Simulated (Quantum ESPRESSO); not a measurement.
# Input and output of a self-consistent single point for Zr2Ga (Fmm2, 6 atoms in the cell) (Quantum ESPRESSO)

Method of the run: PBEsol, GBRV 1.5 ultrasoft (PBESOL) pseudopotentials (plane waves; Quantum ESPRESSO).

The input file:

```fortran
&control
  calculation = 'scf'
  prefix = 'zr2ga'
  outdir = './work'
  pseudo_dir = './'
  tprnfor = .true.
  tstress = .true.
/
&system
  ibrav = 10
  celldm(1) = 10.3108408442
  celldm(2) = 1.725146764596
  celldm(3) = 1.725146764596
  nat = 6
  ntyp = 2
  ecutwfc = 50
  ecutrho = 400
  occupations = 'smearing'
  smearing = 'gauss'
  degauss = 0.0073499
/
&electrons
  conv_thr = 1.0d-10
  mixing_beta = 0.5
/
ATOMIC_SPECIES
Zr    91.2240  zr_pbesol_v1.uspp.F.UPF
Ga    69.7230  ga_pbesol_v1.4.uspp.F.UPF
ATOMIC_POSITIONS crystal
Zr    0.6591720000   -0.6591720000    0.1591720000
Zr    0.3461400000    0.6538600000   -0.1538600000
Zr    0.1538600000   -0.1538600000    0.3461400000
Zr    0.8461400000    0.1538600000   -0.3461400000
Ga    0.2500000000    0.2500000000   -0.2500000000
Ga    0.7500000000    0.7500000000   -0.7500000000
K_POINTS automatic
4 4 4  0 0 0
```

Output (repeated stretches shortened):

```
     G-vector sticks info
     --------------------
     sticks:   dense  smooth     PW     G-vecs:    dense   smooth      PW
     Sum        3255    1633    483               110193    38967    6353

     bravais-lattice index     =           10
     lattice parameter (alat)  =      10.3108  a.u.
     unit-cell volume          =     815.5946 (a.u.)^3
     number of atoms/cell      =            6
     number of atomic types    =            2
     number of electrons       =        86.00
     number of Kohn-Sham states=           52
     kinetic-energy cutoff     =      50.0000  Ry
     charge density cutoff     =     400.0000  Ry
     scf convergence threshold =      1.0E-10
     mixing beta               =       0.5000
     number of iterations used =            8  plain     mixing
     Exchange-correlation= SLA  PW   PSX  PSC
                           (   1   4  10   8   0   0   0)

     crystal axes: (cart. coord. in units of alat)
               a(1) = (   0.500000   0.000000   0.862573 )
               a(2) = (   0.500000   0.862573   0.000000 )
               a(3) = (   0.000000   0.862573   0.862573 )

     reciprocal axes: (cart. coord. in units 2 pi/alat)
               b(1) = (  1.000000 -0.579661  0.579661 )
               b(2) = (  1.000000  0.579661 -0.579661 )
               b(3) = ( -1.000000  0.579661  0.579661 )

     ./zr_pbesol_v1.uspp.F.UPF
     Pseudo is Ultrasoft + core correction, Zval = 12.0
     Using radial grid of  887 points,  6 beta functions with:
     Q(r) pseudized with  6 coefficients,  rinner =    1.200   1.200   1.200
                                                       1.200   1.200

     ./ga_pbesol_v1.4.uspp.F.UPF
     Pseudo is Ultrasoft + core correction, Zval = 19.0
     Using radial grid of  871 points,  6 beta functions with:
     Q(r) pseudized with  8 coefficients,  rinner =    1.250   1.250   1.250
                                                       1.250   1.250

     atomic species   valence    mass     pseudopotential
     Zr               12.00    91.22400     Zr( 1.00)
     Ga               19.00    69.72300     Ga( 1.00)

      4 Sym. Ops. (no inversion) found ( 2 have fractional translation)

   Cartesian axes

     site n.     atom                  positions (alat units)
         1        Zr     tau(   1) = (   0.0000000  -0.4312867   0.7058818  )
         2        Zr     tau(   2) = (   0.5000000   0.4312867   0.1658556  )
         3        Zr     tau(   3) = (   0.0000000   0.1658556   0.4312867  )
         4        Zr     tau(   4) = (   0.5000000  -0.1658556   0.4312867  )
         5        Ga     tau(   5) = (   0.2500000   0.0000000   0.0000000  )
         6        Ga     tau(   6) = (   0.7500000   0.0000000   0.0000000  )

     number of k points=    18  Gaussian smearing, width (Ry)=  0.0073
                       cart. coord. in units 2pi/alat
        k(    1) = (   0.0000000   0.0000000   0.0000000), wk =   0.0312500
        k(    2) = (  -0.2500000   0.1449152   0.1449152), wk =   0.2500000
        k(    3) = (   0.5000000  -0.2898304  -0.2898304), wk =   0.1250000
   [... 15 lines left out ...]

     Dense  grid:   110193 G-vectors     FFT dimensions: (  72,  72,  90)

     Smooth grid:    38967 G-vectors     FFT dimensions: (  48,  48,  60)

     Initial potential from superposition of free atoms

     starting charge      83.9921, renormalised to      86.0000

     negative rho (up, down):  2.499E-01 0.000E+00

     Self-consistent Calculation

     iteration #  1     ecut=    50.00 Ry     beta= 0.50
     Davidson diagonalization with overlap
     ethr =  1.00E-02,  avg # of iterations =  2.0

     negative rho (up, down):  2.464E-01 0.000E+00

     total energy              =   -1225.56727225 Ry
     estimated scf accuracy    <       3.08227747 Ry

     iteration #  2     ecut=    50.00 Ry     beta= 0.50
     Davidson diagonalization with overlap
     ethr =  3.58E-03,  avg # of iterations =  2.8

     negative rho (up, down):  2.471E-01 0.000E+00

     total energy              =   -1226.59713131 Ry
     estimated scf accuracy    <       0.75617211 Ry

     iteration #  3     ecut=    50.00 Ry     beta= 0.50
     Davidson diagonalization with overlap
     ethr =  8.79E-04,  avg # of iterations =  2.0

     negative rho (up, down):  2.482E-01 0.000E+00

     total energy              =   -1226.72597143 Ry
     estimated scf accuracy    <       0.03641197 Ry

   [... 9 blocks of this kind left out ...]

     iteration # 13     ecut=    50.00 Ry     beta= 0.50
     Davidson diagonalization with overlap
     ethr =  1.96E-12,  avg # of iterations =  4.3

     negative rho (up, down):  2.486E-01 0.000E+00

     total energy              =   -1226.73305200 Ry
     estimated scf accuracy    <          5.2E-10 Ry

     iteration # 14     ecut=    50.00 Ry     beta= 0.50
     Davidson diagonalization with overlap
     ethr =  6.06E-13,  avg # of iterations =  2.0

     negative rho (up, down):  2.486E-01 0.000E+00

     End of self-consistent calculation

          k = 0.0000 0.0000 0.0000 (  4903 PWs)   bands (ev):

   -79.4551 -79.4480 -79.4039 -79.4035 -79.4030 -79.4026 -34.4928 -34.4245
   -34.3561 -34.3490 -12.8469 -12.7883 -12.6162 -12.6160 -12.5741 -12.5508
   -12.4952 -12.4857 -12.4378 -12.1844 -12.1409 -12.1139  -0.2417  -0.1073
    -0.1056   0.0343   0.0550   0.0562   0.0749   0.1033   0.1044   0.1939
     5.3981   9.2650  11.5340  11.8799  12.1675  12.1675  12.8362  12.9560
    12.9964  13.2335  13.2471  13.5273  15.3475  15.3980  15.8603  16.0453
    16.1198  17.1759  17.2588  17.2743

          k =-0.2500 0.1449 0.1449 (  4880 PWs)   bands (ev):

   -79.4541 -79.4491 -79.4038 -79.4035 -79.4029 -79.4026 -34.4751 -34.4254
   -34.3649 -34.3572 -12.8746 -12.8122 -12.6631 -12.6176 -12.5165 -12.4949
   -12.4811 -12.4342 -12.3740 -12.2946 -12.1607 -12.1340  -0.1737  -0.0757
    -0.0742   0.0381   0.0453   0.0612   0.0658   0.0745   0.0754   0.1355
     5.9211   8.5400  11.1093  11.7480  12.2291  12.6302  12.8335  13.0383
    13.1584  13.2072  13.3710  14.0854  14.8627  15.1702  15.2404  16.3774
    16.4189  17.0088  17.2971  17.4103

   [... 16 blocks of this kind left out ...]

     the Fermi energy is    13.8138 ev

!    total energy              =   -1226.73305200 Ry
     estimated scf accuracy    <          5.1E-12 Ry
     smearing contrib. (-TS)   =      -0.00195300 Ry
     internal energy E=F+TS    =   -1226.73109900 Ry

     The total energy is F=E-TS. E is the sum of the following terms:
     one-electron contribution =    -819.14619374 Ry
     hartree contribution      =     448.71121626 Ry
     xc contribution           =    -166.76014161 Ry
     ewald contribution        =    -689.53597992 Ry

     convergence has been achieved in  14 iterations

     negative rho (up, down):  2.486E-01 0.000E+00

     Forces acting on atoms (cartesian axes, Ry/au):

     atom    1 type  1   force =     0.00000000    0.00000000   -0.00956542
     atom    2 type  1   force =     0.00000000   -0.00000000    0.00552287
     atom    3 type  1   force =     0.00000000    0.00048155    0.00084210
     atom    4 type  1   force =    -0.00000000   -0.00048155    0.00084210
     atom    5 type  2   force =     0.00000000    0.00000000    0.00117917
     atom    6 type  2   force =     0.00000000    0.00000000    0.00117917

     Total force =     0.011254     Total SCF correction =     0.000007

     negative rho (up, down):  2.486E-01 0.000E+00
          total   stress  (Ry/bohr**3)                   (kbar)     P=      -24.35
  -0.00022584  -0.00000000   0.00000000          -33.22       -0.00        0.00
   0.00000000  -0.00012086   0.00000000            0.00      -17.78        0.00
  -0.00000000   0.00000000  -0.00014990           -0.00        0.00      -22.05

   JOB DONE.
```

The run converged in 14 iterations.

The starting cell comes from a database of computed structures (which also holds hypothetical and non-ambient phases and stackings), without a prior relaxation at this level. Its lattice was rescaled by up to half a per cent. One Zr atom was moved a little off its site on purpose, which lowers the symmetry from I4/mcm (the undisturbed crystal) to Fmm2.

Cost on one core of a shared machine: roughly 2 min.
